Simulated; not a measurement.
Start of a relaxation of rock-salt HfC (0 0 1) on alpha cristobalite (0 0 1) (film strained to the substrate, started from cuts of the bulks and a machine-learned relaxation; slabs Si16O32 and C20Hf20, which can lie off the formulas), prepared with a machine-learned potential:

```
CELL_PARAMETERS angstrom
      7.18852     0.00000     0.02223
      0.00000     7.18852     0.06028
      2.17340     2.89942    23.74554
ATOMIC_POSITIONS crystal
  Si 0.12692 0.94267 0.20497
  Si 0.62676 0.50611 0.19146
  Si 0.67891 0.03824 0.05424
  Si 0.28653 0.40515 0.05177
  Si 0.35766 0.75860 0.11008
  Si 0.91629 0.24867 0.13378
  Si 0.39118 0.16271 0.26871
  Si 0.84328 0.66559 0.28154
  O  0.31359 0.02565 0.22663
  O  0.69993 0.64307 0.23401
  O  0.18682 0.82979 0.15121
  O  0.81245 0.42934 0.15658
  O  0.45524 0.95536 0.07455
  O  0.10801 0.30038 0.09129
  O  0.49906 0.63148 0.14773
  O  0.98290 0.11015 0.18685
  O  0.50698 0.37541 0.05875
  O  0.79230 0.84137 0.05172
  O  0.50668 0.33300 0.22853
  O  0.01722 0.80328 0.25532
  O  0.52506 0.04400 0.31099
  O  0.93076 0.46370 0.30316
  O  0.25683 0.63540 0.06581
  O  0.76487 0.14216 0.10275
  Si 0.05490 0.81117 0.50519
  Si 0.50104 0.34107 0.51114
  Si 0.59216 0.89538 0.36216
  Si 0.08334 0.36823 0.34365
  Si 0.28003 0.60128 0.42131
  Si 0.81861 0.12720 0.44108
  Si 0.37615 0.93323 0.57419
  Si 0.74141 0.55934 0.58186
  O  0.25695 0.85916 0.52608
  O  0.56049 0.51960 0.54462
  O  0.09332 0.67608 0.45613
  O  0.68205 0.25471 0.47834
  O  0.42082 0.77769 0.39997
  O  0.97085 0.25452 0.39901
  O  0.36974 0.43600 0.46353
  O  0.93937 0.99274 0.48361
  O  0.21481 0.23620 0.30690
  O  0.73446 0.74834 0.33508
  O  0.37827 0.17471 0.55456
  O  0.93074 0.70019 0.56091
  O  0.59810 0.88618 0.57462
  O  0.84053 0.35154 0.58316
  O  0.21665 0.52114 0.36581
  O  0.69616 0.00576 0.40522
  C  0.37050 0.45323 0.76525
  C  0.96964 0.65066 0.76295
  C  0.17004 0.04868 0.76580
  C  0.76880 0.24897 0.76937
  C  0.56701 0.84692 0.76394
  C  0.29676 0.81562 0.64862
  C  0.90218 0.98585 0.66943
  C  0.10150 0.39576 0.67113
  C  0.69786 0.58952 0.65890
  C  0.50012 0.19168 0.67135
  C  0.29223 0.36644 0.97572
  C  0.90985 0.55793 0.96337
  C  0.11018 0.96792 0.96184
  C  0.70170 0.15271 0.97747
  C  0.50951 0.76305 0.96151
  C  0.23737 0.70535 0.86501
  C  0.83811 0.90585 0.86567
  C  0.03634 0.30489 0.86890
  C  0.63514 0.50164 0.86820
  C  0.43815 0.10731 0.86952
  Hf 0.26800 0.74970 0.76681
  Hf 0.86725 0.94614 0.76638
  Hf 0.06763 0.35165 0.76733
  Hf 0.66943 0.54965 0.76529
  Hf 0.47152 0.14833 0.76681
  Hf 0.39669 0.48748 0.66770
  Hf 0.99947 0.69350 0.66255
  Hf 0.19736 0.10170 0.67040
  Hf 0.80643 0.27902 0.66765
  Hf 0.60763 0.89758 0.66342
  Hf 0.20663 0.67674 0.96246
  Hf 0.81309 0.84893 0.96597
  Hf 0.00530 0.26082 0.96590
  Hf 0.60857 0.46305 0.97165
  Hf 0.40406 0.05459 0.96658
  Hf 0.33842 0.40604 0.86715
  Hf 0.93454 0.60402 0.86638
  Hf 0.13728 0.00797 0.86518
  Hf 0.73657 0.20493 0.86751
  Hf 0.53987 0.80356 0.86640
```

These are PBE (plane waves to 420 eV, PAW) values and carry that method's errors. Spin–orbit coupling is left out; the runs are not spin-polarised. Its k-point mesh 4×4×1, Fermi–Dirac width 0.05 eV.

Held fixed: cell quantities a, b, gamma; free forces relaxed under 0.04 eV/Å.

Problem. What does it relax into, and how much energy is released?

Solution. The energy falls by 1.077 eV, and the end has space group P1.

```
CELL_PARAMETERS angstrom
      7.18845    -0.00016     0.03920
     -0.00007     7.18837     0.07636
      2.23184     2.95919    22.94412
ATOMIC_POSITIONS crystal
  Si 0.12698 0.96061 0.20612
  Si 0.62081 0.51524 0.19126
  Si 0.66892 0.02456 0.06138
  Si 0.28007 0.39608 0.05405
  Si 0.33551 0.75766 0.11129
  Si 0.90264 0.25178 0.13416
  Si 0.39502 0.15928 0.27063
  Si 0.84405 0.67734 0.28037
  O  0.32703 0.02382 0.22535
  O  0.70013 0.66048 0.23151
  O  0.16492 0.83567 0.15260
  O  0.80155 0.43944 0.15274
  O  0.43698 0.95469 0.07349
  O  0.07588 0.28857 0.07982
  O  0.47538 0.63434 0.15133
  O  0.00428 0.14672 0.18846
  O  0.49291 0.36177 0.06745
  O  0.77581 0.82647 0.05993
  O  0.50873 0.34048 0.23343
  O  0.00420 0.83849 0.26025
  O  0.52991 0.04154 0.31448
  O  0.95144 0.47892 0.29201
  O  0.23693 0.62143 0.06927
  O  0.74502 0.11985 0.11447
  Si 0.05850 0.82308 0.50250
  Si 0.48128 0.33192 0.51798
  Si 0.58636 0.88111 0.36648
  Si 0.07275 0.36410 0.34018
  Si 0.26154 0.58994 0.42404
  Si 0.80287 0.12926 0.44305
  Si 0.39283 0.90124 0.56883
  Si 0.72518 0.60624 0.57837
  O  0.27232 0.84868 0.51769
  O  0.51007 0.50095 0.55971
  O  0.07096 0.68003 0.45365
  O  0.66553 0.25726 0.48136
  O  0.40730 0.76186 0.40028
  O  0.92163 0.26291 0.39070
  O  0.34381 0.42638 0.47034
  O  0.95783 0.01770 0.48091
  O  0.20639 0.21780 0.30869
  O  0.72991 0.73220 0.33964
  O  0.37730 0.14094 0.55821
  O  0.94217 0.72808 0.56379
  O  0.61529 0.83618 0.56083
  O  0.83006 0.40199 0.57156
  O  0.20911 0.50163 0.36725
  O  0.67930 0.98054 0.41558
  C  0.37981 0.45370 0.76375
  C  0.98171 0.65216 0.76142
  C  0.18152 0.05019 0.76323
  C  0.78053 0.25180 0.76659
  C  0.57952 0.85060 0.76251
  C  0.31487 0.80885 0.64712
  C  0.91560 0.99702 0.66308
  C  0.11659 0.39540 0.66412
  C  0.70739 0.59671 0.66121
  C  0.51502 0.19346 0.66733
  C  0.30347 0.36631 0.97372
  C  0.91446 0.55741 0.96619
  C  0.11712 0.96340 0.96585
  C  0.70963 0.14992 0.98264
  C  0.51293 0.76100 0.96432
  C  0.24685 0.70619 0.86476
  C  0.84667 0.90642 0.86510
  C  0.04494 0.30402 0.86917
  C  0.64556 0.50231 0.86827
  C  0.44794 0.10825 0.86872
  Hf 0.27972 0.75075 0.76634
  Hf 0.88188 0.95172 0.76421
  Hf 0.07793 0.35380 0.76365
  Hf 0.68029 0.54959 0.76289
  Hf 0.48117 0.15126 0.76489
  Hf 0.40738 0.48791 0.66260
  Hf 0.01407 0.70086 0.65897
  Hf 0.21586 0.10271 0.66347
  Hf 0.81929 0.29253 0.65675
  Hf 0.61836 0.90095 0.66432
  Hf 0.21419 0.67347 0.96387
  Hf 0.81834 0.84749 0.97167
  Hf 0.01334 0.26149 0.96812
  Hf 0.61280 0.45869 0.97605
  Hf 0.41003 0.05275 0.96836
  Hf 0.34869 0.40657 0.86685
  Hf 0.94371 0.60450 0.86654
  Hf 0.14492 0.00881 0.86576
  Hf 0.74562 0.20578 0.86553
  Hf 0.55081 0.80407 0.86661
```
